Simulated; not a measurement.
# WC under a change: W → Ta

Take WC (space group P-6m2, No. 187; a = 2.898 Å, c = 2.828 Å) as the base.

Modification: full substitution W → Ta, then cell and atoms are relaxed.

All numbers come from PBEsol (plane waves to 420 eV, PAW, without spin-orbit coupling). Γ-centred 18×18×16 mesh, Fermi–Dirac width 0.05 eV.

```yaml
volume_per_atom: 11.31 Å³ (base 10.29 Å³)
density: 14.16 g/cm³ (base 15.81 g/cm³)
lattice_parameter_a: 3.023 Å (base 2.898 Å)
c/a ratio: 0.946 (base 0.976)
space_group: P-6m2 (No. 187) (base P-6m2 (No. 187))
shortest_interatomic_distance: 2.256 Å (base 2.191 Å)
band_gap: zero (base zero)
```

Final structure:

```
CELL_PARAMETERS angstrom
      3.02305     0.00000     0.00000
     -1.51153     2.61804     0.00000
      0.00000     0.00000     2.85869
ATOMIC_POSITIONS crystal
  Ta 0.00000 0.00000 0.00000
  C  0.33333 0.66667 0.50000
```

Cost of the whole job for the changed cell (relaxation, final SCF and bands): very roughly 80 core-seconds.

Whether these cells are dynamically stable was not tested. TaC normally takes the rock-salt structure; the WC-type cell here is what the substitution gives, not its usual phase. All final runs are without spin polarisation.

The program is a first-principles code.
